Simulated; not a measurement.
A computed series for GaP: alloy series

Consider GaP in the zinc blende structure (space group F-43m, No. 216; a = 5.4514 Å).

The other end (x = 1) is InP in the zinc blende structure (space group F-43m, No. 216): 25.76 Å³/atom, gap 1.03 eV.

In replaces a fraction x of Ga; each row is one arrangement (x, atoms in the cell, starting space group or random), fully relaxed.

The values are results of Kohn–Sham DFT with the r2SCAN functional, run with PAW and 500 eV plane waves, spin-orbit coupling left out, not measurements.

Notes on the quantities. deviation of the volume from the linear: Vegard-type) interpolation; bowing parameter b of this ordering: Eg = [1−x] Eg[0] + x Eg[1] − b x [1−x].

| case | mixing energy | density | deviation of the volume from the linear | bowing parameter b of this ordering |
|---|---|---|---|---|
| base | – | 4.13 g/cm³ | – | – |
| x(In) = 0.25, 8 atoms, Cm | +22 meV/atom | 4.31 g/cm³ | -0.4 % | 0.3 eV |
| x(In) = 0.333, 6 atoms, I-4m2 | +25 meV/atom | 4.37 g/cm³ | -0.4 % | -0.2 eV |
| x(In) = 0.5, 4 atoms, P-4m2 | +29 meV/atom | 4.47 g/cm³ | -0.5 % | 0.3 eV |
| x(In) = 0.5, 8 atoms, P-4m2 | +28 meV/atom | 4.47 g/cm³ | -0.4 % | 0.0 eV |
| x(In) = 0.75, 8 atoms, Pmm2 | ___ | 4.60 g/cm³ | -0.4 % | 0.3 eV |

Question: What belongs in the blanks?

Answer: 
- x(In) = 0.75, 8 atoms, Pmm2, mixing energy: +17 meV/atom

Each cell is one ordered arrangement of few atoms, which overstates ordering effects compared with a random alloy. Whether these cells are dynamically stable was not tested.
